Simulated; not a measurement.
Functionals compared on a constructed model of the (111) surface of fcc Cu, a pseudomorphic layer of Ti in the host's stacking (bottom of the slab: a bare face, its two planes held), in the program (plane waves, PAW). The structure was relaxed with PBE; the other rows are single points on it. Cutoff 420 eV (500 eV for r2SCAN).

Model: 7-atom slab, 13.1 Å thick at the start with caps and adatoms (thin: gaps and levels are the slab's own), 17x17x1 mesh, Fermi-Dirac 0.1 eV, dipole correction, 2 atoms held, the rest relaxed; start symmetry kept, larger cells not searched; no spin, no spin-orbit, no U. In PBE it is, or lies within 0.01 eV a 1x1 cell of, the lowest of the 2 structures of its composition computed so far; subsurface sites and larger cells were not tried. These notes are the PBE run's.

| functional | work function of the top face (eV) | rough cost of the single point |
|---|---|---|
| PBE | 4.87 | – |
| RPBE | 4.73 | very roughly 25 core-seconds |
| r2SCAN | 4.92 | around 60 core-seconds (rough) |

The program is a code for electronic structure.
